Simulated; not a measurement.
Run on Ag3As (P6_3/mmc, 8 atoms in the cell): zone-centre phonon calculation.

Computed with LDA (PW92), PAW files made with PBE (plane waves).

```yaml
crystal:
  lattice:
    - [5.94004, 0.00000, 0.00000]
    - [-2.97002, 5.14423, 0.00000]
    - [0.00000, 0.00000, 4.80041]
  atoms:
    - { symbol: Ag, position: [0.33321, 0.16661, 0.75000] }
    - { symbol: Ag, position: [0.66679, 0.83339, 0.25000] }
    - { symbol: Ag, position: [0.16661, 0.33321, 0.25000] }
    - { symbol: Ag, position: [0.83339, 0.66679, 0.75000] }
    - { symbol: Ag, position: [0.83339, 0.16661, 0.75000] }
    - { symbol: Ag, position: [0.16661, 0.83339, 0.25000] }
    - { symbol: As, position: [0.66667, 0.33333, 0.25000] }
    - { symbol: As, position: [0.33333, 0.66667, 0.75000] }
```

Reference input (self-consistent single point, DFT, LDA (PW92), plane waves, PAW files made with PBE): kpoints.mp_grid.grid = 4 4 4; hamiltonian.xc = lda; hamiltonian.pseudopotentials = {kind: paw} (the program's default PAW files); scf.occupations.method = fermi_dirac; scf.occupations.width = 0.1 eV. This run's input differs from it in these lines:

```diff
@@ -21,6 +21,4 @@
   occupations: { method: fermi_dirac, width: 0.1 }
-output:
-  forces: true
-  eigenvalues: true
-  stress: true
+phonons:
+  method: dfpt
```

Output, abridged:

```
SCF iter   1: F=—  HF=-54296.844463 eV  |F-HF|=—  |Δ(HF+E_count)|=         —  Δρ=5.70e-2  dr2=5.40e0  ethr=3.10e-3  ⟨swp⟩=5.0  Hψ=8040  notcnv=0  defer=55
all-band conjugate gradients solve this SCF's bands
preconditioner: auto → Kerker (q_TF=auto, 2.720 Å⁻¹)
SCF iter   2: F=—  HF=-54295.557848 eV  |F-HF|=—  |Δ(HF+E_count)|=    1.29e0  Δρ=2.03e-2  dr2=7.41e-1  ethr=3.10e-3  ⟨swp⟩=2.0  Hψ=4092  notcnv=0  defer=186
   [... lines left out ...]
SCF iter  10: F=—  HF=-54295.282919 eV  |F-HF|=—  |Δ(HF+E_count)|=   1.53e-9  Δρ=8.54e-7  dr2=1.57e-9  ethr=3.38e-11  ⟨swp⟩=2.0  Hψ=4283  notcnv=0  defer=186
SCF iter  11: F=—  HF=-54295.282919 eV  |F-HF|=—  |Δ(HF+E_count)|=  7.42e-10  Δρ=3.72e-7  dr2=1.90e-10  ethr=1.09e-12  ⟨swp⟩=2.0  Hψ=4340  notcnv=0  defer=186
SCF iter  12: F=—  HF=-54295.282919 eV  |F-HF|=—  |Δ(HF+E_count)|=  4.37e-11  Δρ=1.73e-7  dr2=4.19e-11  ethr=1.00e-12  ⟨swp⟩=1.0  Hψ=2424  notcnv=0  defer=186
SCF iter  13: F=-54295.282919 eV  HF=-54295.282919 eV  |F-HF|=0.00e0  |Δ(HF+E_count)|=    0.00e0  Δρ=2.80e-8  dr2=1.46e-12  ethr=1.00e-12  ⟨swp⟩=10.4  Hψ=13859  notcnv=0
SCF 1 converged in 13 iterations: F = -54295.282919 eV  dr2 = 1.46e-12
DFPT response loops at q = (0, 0, 0) (fractional): preconditioner auto → Kerker (q_TF=auto, 2.720 Å⁻¹) (partly filled bands, converged f_vac=0.000) …
phonon interpolation: 36 periodic images of 18 blocks of the force constants (a block to an ordered pair of atoms and a translation) lie up to 2.20e-3 Å …
Free energy (F): -54295.282919 eV
Internal energy: -54295.179063 eV  (E = F + TS)
E sigma→0 (E₀):  -54295.230991 eV
Entropy (-TS):   -0.103855 eV (-12.982 meV/atom)
Fermi energy:    14.535788 eV
   [... lines left out ...]
  ASR residual per site (eV/Å²): 4.97e-5 4.97e-5 5.79e-5 5.79e-5 4.97e-5 4.97e-5 1.16e-4 1.16e-4
  Γ frequencies (cm⁻¹): -71.75 0.00 0.00 0.00 7.37 42.38 45.50 45.50 54.01 54.01 55.79 55.81 55.81 65.63 65.63 88.67 88.67 90.32 90.32 106.47 106.47 109.27 116.97 117.81
  non-analytic LO–TO correction: not included (Born effective charges unavailable; polar crystals: no LO–TO splitting at Γ)
```

The run converged in 13 iterations. 

Summary of the result:
- Free energy E − TS (on the zero of these files) = -54295.2829 eV
- Fermi level (on the code's own zero) = 14.54 eV
- Zone-centre frequencies (cm⁻¹; negative means imaginary) = -72, 0, 0, 0, 7, 42, 46, 46, 54, 54, 56, 56, 56, 66, 66, 89, 89, 90, 90, 106, 106, 109, 117, 118

The starting cell comes from a database of computed structures (which also holds hypothetical and non-ambient phases and stackings), without a prior relaxation at this level. At this level it is stretched (pressure about -10 GPa), with forces of up to 0.10 eV/Å on the Ag atoms, so the frequencies, the imaginary one among them, belong to this strained cell and don't show whether the relaxed crystal is stable.

Cost on one core of a shared machine: roughly 5 min.

Keys are those of the program.
